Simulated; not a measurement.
**(Ti,Hf)O2: Hf3TiO8**

A hypothetical 24-atom cell of (Ti,Hf)O2 started in the anatase structure (pure HfO2 is monoclinic at ambient conditions), site fractions Ti 0.250, Hf 0.750, short-range order 0.00 in the first shell of the mixed sites (0 is random, a negative value favours unlike neighbours), space group P-1 at the end.

Values marked by level come from PBE (plane waves to 420 eV, PAW); PBE with spin-orbit coupling (plane waves to 420 eV, PAW). Geometries and values that name no level are of the first. Values not marked SOC have no spin–orbit coupling; the runs are not spin-polarised; PBE gaps are too small against experiment. Its k-point mesh 5×3×3, Fermi–Dirac width 0.01 eV.

The volume per atom comes out as 13.67 Å³ and the Hf–O bonds is 2.090 Å on average, from 2.031 to 2.186 (36). The O–Ti bonds is 2.001 Å on average, from 1.955 to 2.076 (12) and the PBE gap from a search of the whole zone is 3.17 eV. The PBE+SOC gap over the mesh and listed points off it, without such a search, is 3.18 eV, so these two don't show the effect of spin–orbit coupling. On the same mesh alone the gap is 3.198 eV without it and 3.193 eV with it.

```xyz
24
Lattice="1.9745 -1.9887 -5.2211 -7.9132 -0.0013 -0.0053 0.0013 7.9390 0.0066" Properties=species:S:1:pos:R:3 pbc="T T T"
Hf    -3.9674     0.0132     0.0242
Ti     0.0091    -0.0117     0.0676
Hf    -3.9848     3.9611    -0.0591
Hf     0.0232     3.9771    -0.0096
Hf    -1.9512     0.0053    -2.5520
Hf    -5.9592    -0.0107    -2.6015
Hf    -1.9686     3.9532    -2.6352
Ti    -5.9450     3.9781    -2.6787
O     -1.9110     0.0097    -0.4063
O     -6.0091    -0.0025    -0.4163
O     -1.9689     3.9601    -0.5387
O     -5.9455     3.9793    -0.6029
O     -1.9760     5.9593    -3.0701
O     -5.9349     5.8986    -3.1247
O     -1.9794     1.9706    -3.1190
O     -5.9346     2.0300    -3.1122
O      0.0732     3.9689    -2.1947
O     -4.0250     3.9567    -2.2048
O      0.0095    -0.0129    -2.0082
O     -3.9671     0.0063    -2.0724
O     -1.9821     0.0071    -4.7131
O     -5.9401    -0.0536    -4.7253
O     -1.9842     3.9574    -4.7555
O     -5.9385     4.0168    -4.7061
```
